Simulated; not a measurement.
# What uniaxial strain ε_yy = +2.30 % does to Ge2Sb2Te5

The reference is layered Ge2Sb2Te5 in the ordered Kooi stacking, with Ge in the inner and Sb in the outer cation layers (space group P-3m1, No. 164; a = 4.2232 Å, c = 16.8708 Å). Axes: x lies along a and z along c of the hexagonal cell.

The change: uniaxial strain ε_yy = +2.30 %, all other strain components held at zero; the atoms relax in the strained cell.

Level of theory: PBEsol (plane waves to 420 eV, PAW, without spin-orbit coupling). k-mesh 9×9×2 (Γ-centred); smearing 0.05 eV (Fermi–Dirac).

The shortest interatomic distance grows by 0.012 Å, from 2.948 Å to 2.960 Å and the energy goes up by 4.1 meV/atom. The pressure (mean of the normal stresses, compression positive) goes from zero to -0.95 GPa and the band gap falls by 0.04 eV to 0.10 eV (uncertain: the edges found look like a band crossing or inverted bands; the changed cell). The largest internal atomic displacement is 0.058 Å and the stress (xx, yy, zz, yz, xz, xy; compression positive) comes out as (-0.41, -1.93, -0.51, 0.29, 0.00, 0.00) GPa.

Spin-orbit coupling, missing from the scalar runs, can matter with Sb and Te. No phonon test of stability was made. The zero or small gap of Ge2Sb2Te5 can change with the level of theory.

The program is an electronic-structure code.
